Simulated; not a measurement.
A set of cells, compared by their work function (top / bottom face where they differ).

Cell A: a slab of Ni (fcc, Fm-3m) cut along (111), 16 atoms, oblique cell of 4.98 × 2.49 Å (10.7 Å²), symmetry P2/m within 0.02 Å, 14.4 Å thick under 16 Å of vacuum, in-plane vectors held at the crystal's; planes from bottom to top: O | Ni2 × 7 | O; added, foreign or displaced atoms, above the top plane and below the bottom plane: two times O bound to 3 Ni at 1.80 Å; spin state with PBE: parallel moments, net moment 7.5 μB a cell, k-point mesh 11×21×1.
```xyz
16
Lattice="4.9791 0.0000 0.0000 1.2448 2.1560 0.0000 0.0000 0.0000 30.4976" Properties=species:S:1:pos:R:3 pbc="T T T"
Ni     0.0789    -0.0453     9.0423
Ni     1.2515     0.7152    11.1577
Ni     4.9812     1.4364    13.2218
Ni     0.0000     0.0000    15.2488
Ni     1.2427     0.7196    17.2758
Ni     4.9725     1.4409    19.3399
Ni    -0.0789     0.0453    21.4552
Ni     2.5044    -0.0083     9.1775
Ni     3.7455     0.7126    11.2148
Ni     2.4877     1.4387    13.2100
Ni     2.4896     0.0000    15.2488
Ni     3.7362     0.7173    17.2876
Ni     2.4784     1.4435    19.2827
Ni     2.4747     0.0083    21.3200
O      1.2678     0.7051    22.4639
O      4.9562     1.4509     8.0336
```

Cell B: a slab of Ni (fcc, Fm-3m) cut along (111), 9 atoms, hexagonal cell of 2.49 Å (5.4 Å²), symmetry P-3m1 within 0.02 Å, 14.5 Å thick under 16 Å of vacuum, in-plane vectors held at the crystal's; planes from bottom to top: O | Ni × 7 | O; added, foreign or displaced atoms, above the top plane and below the bottom plane: two times O bound to 3 Ni at 1.81 Å; spin state with PBE: parallel moments, net moment 3.6 μB a cell, k-point mesh 21×21×1.
```yaml
crystal:
  lattice:
    - [2.48957, 0.00000, 0.00000]
    - [1.24478, 2.15603, 0.00000]
    - [0.00000, 0.00000, 30.49756]
  atoms:
    - { symbol: Ni, position: [0.00000, 0.00000, 0.29798] }
    - { symbol: Ni, position: [0.33333, 0.33333, 0.36670] }
    - { symbol: Ni, position: [0.66667, 0.66667, 0.43333] }
    - { symbol: Ni, position: [0.00000, 0.00000, 0.50000] }
    - { symbol: Ni, position: [0.33333, 0.33333, 0.56667] }
    - { symbol: Ni, position: [0.66667, 0.66667, 0.63330] }
    - { symbol: Ni, position: [0.00000, 0.00000, 0.70202] }
    - { symbol: O, position: [0.33333, 0.33333, 0.73805] }
    - { symbol: O, position: [0.66667, 0.66667, 0.26195] }
```

All numbers come from an electronic-structure code, plane waves with PAW, the program's default PAW set, cutoff 420 eV. The structures are at rest with PBE, within the held lattices. Neutral cells; Fermi-Dirac smearing of at most 0.10 eV in the solids, energies taken to zero width. The structures are the rest points that the relaxations reached, not proven lowest. The d electrons get no Hubbard U. Spin states are those reached from the starting moments, not proven ground states. Values are for these cell sizes. A dispersion term ran beside these levels; it doesn't touch the electrons. Vacuum level less Fermi level; the slabs are metallic.

Task: Give the work function (top / bottom face where they differ) (eV) at the level PBE, cell by cell.

Result: 
```json
[
 {"cell": "A", "PBE": "6.25"},
 {"cell": "B", "PBE": "6.95"}
]
```

With PBE the top face's value of B exceeds that of A by 0.7 eV.
